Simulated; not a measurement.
Start of a relaxation of a SiS2 chain of edge-sharing tetrahedra:

```
CELL_PARAMETERS angstrom
     14.50000     0.00000     0.00000
      0.00000    14.50000     0.00000
      0.00000     0.00000     5.78359
ATOMIC_POSITIONS crystal
  Si 0.50000 0.50000 0.00000
  Si 0.50000 0.50000 0.50000
  S  0.61049 0.50000 0.25000
  S  0.38951 0.50000 0.25000
  S  0.50000 0.61049 0.75000
  S  0.50000 0.38951 0.75000
```

All values below come from PBE+D3(BJ) (plane waves to 420 eV, PAW). Mesh 1×1×52. No spin polarisation, so a magnetic state wasn't tested. Isolated but for its images some 11 Å away. A hypothetical model. Fermi–Dirac width 0.02 eV. Atoms and the period are free.

Problem. What does it relax into, and how much energy is released?

Solution. The free energy falls by 0.096 eV a period.

```
CELL_PARAMETERS angstrom
     14.50000     0.00000     0.00000
      0.00000    14.50000     0.00000
      0.00000     0.00000     5.55819
ATOMIC_POSITIONS crystal
  Si 0.50000 0.50000 0.00000
  Si 0.50000 0.50000 0.50000
  S  0.61264 0.50000 0.25000
  S  0.38736 0.50000 0.25000
  S  0.50000 0.61264 0.75000
  S  0.50000 0.38736 0.75000
```
